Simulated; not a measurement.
Start of a relaxation of (MgSe)6/(HgS)6 zinc blende (001) superlattice on MgSe (MgSe and HgS held in this type, which need not be the stable form):

```yaml
crystal:
  lattice:
    - [4.23929, 0.00000, 0.00000]
    - [0.00000, 4.23929, 0.00000]
    - [0.00000, 0.00000, 36.02034]
  atoms:
    - { symbol: Mg, position: [0.00000, 0.00000, 0.00000] }
    - { symbol: Se, position: [0.50000, 0.00000, 0.04161] }
    - { symbol: Mg, position: [0.50000, 0.50000, 0.08322] }
    - { symbol: Se, position: [0.00000, 0.50000, 0.12482] }
    - { symbol: Mg, position: [0.00000, 0.00000, 0.16643] }
    - { symbol: Se, position: [0.50000, 0.00000, 0.20804] }
    - { symbol: Mg, position: [0.50000, 0.50000, 0.24965] }
    - { symbol: Se, position: [0.00000, 0.50000, 0.29125] }
    - { symbol: Mg, position: [0.00000, 0.00000, 0.33286] }
    - { symbol: Se, position: [0.50000, 0.00000, 0.37447] }
    - { symbol: Mg, position: [0.50000, 0.50000, 0.41608] }
    - { symbol: Se, position: [0.00000, 0.50000, 0.45769] }
    - { symbol: Hg, position: [0.00000, 0.00000, 0.49935] }
    - { symbol: S, position: [0.50000, 0.00000, 0.54108] }
    - { symbol: Hg, position: [0.50000, 0.50000, 0.58280] }
    - { symbol: S, position: [0.00000, 0.50000, 0.62453] }
    - { symbol: Hg, position: [0.00000, 0.00000, 0.66625] }
    - { symbol: S, position: [0.50000, 0.00000, 0.70798] }
    - { symbol: Hg, position: [0.50000, 0.50000, 0.74971] }
    - { symbol: S, position: [0.00000, 0.50000, 0.79143] }
    - { symbol: Hg, position: [0.00000, 0.00000, 0.83316] }
    - { symbol: S, position: [0.50000, 0.00000, 0.87488] }
    - { symbol: Hg, position: [0.50000, 0.50000, 0.91661] }
    - { symbol: S, position: [0.00000, 0.50000, 0.95833] }
```

Level of theory: PBE (plane waves to 420 eV, PAW). No spin–orbit coupling. Its k-point mesh 7×7×1, Fermi–Dirac width 0.01 eV.

Held fixed: cell quantities a, b, angles; free forces relaxed under 0.02 eV/Å.

Problem. What does it relax into, and how much energy is released?

Solution. The energy falls by 0.122 eV, and the end has space group Pmm2, which the start had and the run cannot lower.

```yaml
crystal:
  lattice:
    - [4.23929, 0.00000, 0.00000]
    - [0.00000, 4.23929, 0.00000]
    - [0.00000, 0.00000, 35.88125]
  atoms:
    - { symbol: Mg, position: [0.00000, 0.00000, 0.99695] }
    - { symbol: Se, position: [0.50000, 0.00000, 0.03857] }
    - { symbol: Mg, position: [0.50000, 0.50000, 0.08021] }
    - { symbol: Se, position: [0.00000, 0.50000, 0.12205] }
    - { symbol: Mg, position: [0.00000, 0.00000, 0.16377] }
    - { symbol: Se, position: [0.50000, 0.00000, 0.20559] }
    - { symbol: Mg, position: [0.50000, 0.50000, 0.24731] }
    - { symbol: Se, position: [0.00000, 0.50000, 0.28912] }
    - { symbol: Mg, position: [0.00000, 0.00000, 0.33085] }
    - { symbol: Se, position: [0.50000, 0.00000, 0.37267] }
    - { symbol: Mg, position: [0.50000, 0.50000, 0.41445] }
    - { symbol: Se, position: [0.00000, 0.50000, 0.45574] }
    - { symbol: Hg, position: [0.00000, 0.00000, 0.50181] }
    - { symbol: S, position: [0.50000, 0.00000, 0.54358] }
    - { symbol: Hg, position: [0.50000, 0.50000, 0.58528] }
    - { symbol: S, position: [0.00000, 0.50000, 0.62700] }
    - { symbol: Hg, position: [0.00000, 0.00000, 0.66868] }
    - { symbol: S, position: [0.50000, 0.00000, 0.71041] }
    - { symbol: Hg, position: [0.50000, 0.50000, 0.75207] }
    - { symbol: S, position: [0.00000, 0.50000, 0.79382] }
    - { symbol: Hg, position: [0.00000, 0.00000, 0.83546] }
    - { symbol: S, position: [0.50000, 0.00000, 0.87720] }
    - { symbol: Hg, position: [0.50000, 0.50000, 0.91890] }
    - { symbol: S, position: [0.00000, 0.50000, 0.96074] }
```
